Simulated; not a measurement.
Migration barriers of vacancies in metallic hosts: PBE bands (plane waves to 420 eV, PAW, climbing-image NEB) beside the CHGNet universal potential on its own band (it has no charge state). Forward barriers of single hops from the lowest site run, static nuclei, no finite-size correction. The rows are a random draw from the bands that converged and passed our checks of state and shape. Saddle orders were checked for a part of the study's bands only and are not shown. Vacancies start on their lattice site; split forms were not set up. Spin-orbit coupling is left out.

```csv
Defect,Route,"Hop (Å), direction in the unit cell","End over start, densest mesh run (eV)",Cell and PBE mesh,CHGNet k-points,PBE (eV),CHGNet (eV)
"Rh vacancy in fcc Rh, charge 0",a nearby Rh jumps into the vacancy,"2.67 along (0.00, 0.49, -0.49)",0.00,"32 sites, 3×3×3 shifted",none,1.75,0.67
"Hf vacancy in hcp Hf, charge 0",a nearby Hf jumps into the vacancy,"3.08 along (0.66, 0.33, 0.49)",0.00,"36 sites, 2×2×2 shifted along c",none,0.90,[?]
"Au vacancy in fcc Au, charge 0",a nearby Au jumps into the vacancy,"2.82 along (0.00, 0.48, -0.48)",0.00,"32 sites, 3×3×3 shifted",none,0.52,0.29
"Cd vacancy in hcp Cd, charge 0",a nearby Cd jumps into the vacancy,"2.91 along (0.00, -0.96, 0.00)",0.00,"36 sites, 2×2×2 shifted along c",none,0.14,0.15
"In vacancy in tetragonal indium, charge 0",a nearby In jumps into the vacancy,"3.14 along (-0.48, -0.47, 0.45)",0.00,"36 sites, 2×2×2 shifted",none,0.18,[?]
"Ir vacancy in fcc Ir, charge 0",a nearby Ir jumps into the vacancy,"2.71 along (0.00, 0.49, -0.50)",0.00,"32 sites, 3×3×3 shifted",none,2.67,0.73
"Pt vacancy in fcc Pt, charge 0",a nearby Pt jumps into the vacancy,"2.67 along (0.00, 0.47, -0.47)",0.00,"32 sites, 3×3×3 shifted",none,1.36,0.59
"Hf vacancy in hcp Hf, charge 0",a nearby Hf jumps into the vacancy,"3.21 along (1.00, 0.00, 0.00)",0.00,"36 sites, 2×2×2 shifted along c",none,0.70,0.58
```

Task: Fill in the missing entries.

Result: 
- Hf vacancy in hcp Hf, charge 0, CHGNet (eV): 0.60
- In vacancy in tetragonal indium, charge 0, CHGNet (eV): 0.01
